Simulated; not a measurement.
Worked sum: formation energy of ZnS (NiAs type, P6₃/mmc) from the elements

Consider the formation energy of ZnS (NiAs type, P6₃/mmc) from the elements. Reaction: S (Fddd) + Zn (hcp) → ZnS (NiAs type). Negative: the products are lower in energy. The value is per atom of the solid.

ZnS (NiAs type, P6₃/mmc), 4 atoms in the cell; this is a structure built by hand that this text hasn't matched to a measured one. Conventional cell: a = b = 3.572 Å, c = 5.840 Å, α = β = 90.00°, γ = 120.00°.

Method: PAW, neutral cells at 0 K with nuclei at rest, on structures from PBE+D3(BJ). The program runs with its default PAW set. Other levels take these structures, unless marked own geometry. Larger cells are relaxed from a start prepared with the learned potential CHGNet, on a coarser mesh till forces fall under 0.03 eV/Å, which some starts already meet.

Total energies of the cells in eV, at zero smearing width. They compare only within one column; the weights balance every element.

```json
[
 {"cell": "ZnS (NiAs type)", "atoms": "4", "weight": "+16", "r2SCAN+D4 (own geometry)": "-8466.09710"},
 {"cell": "S (Fddd)", "atoms": "32", "weight": "−1", "r2SCAN+D4 (own geometry)": "-28989.20919"},
 {"cell": "Zn (hcp)", "atoms": "2", "weight": "−16", "r2SCAN+D4 (own geometry)": "-6651.58402"}
]
```

r2SCAN+D4 (own geometry): 16 × (-8466.09710) − (-28989.20919) − 16 × (-6651.58402) = -43.000 eV; dividing by 64 atoms gives -0.67 eV/atom.

What follows from the r2SCAN+D4 (own geometry) value: A formula unit of ZnS has 2 atoms, so it forms with -0.6719 × 2 = -1.344 eV, or -129.7 kJ/mol at 96.485 kJ/mol per eV.
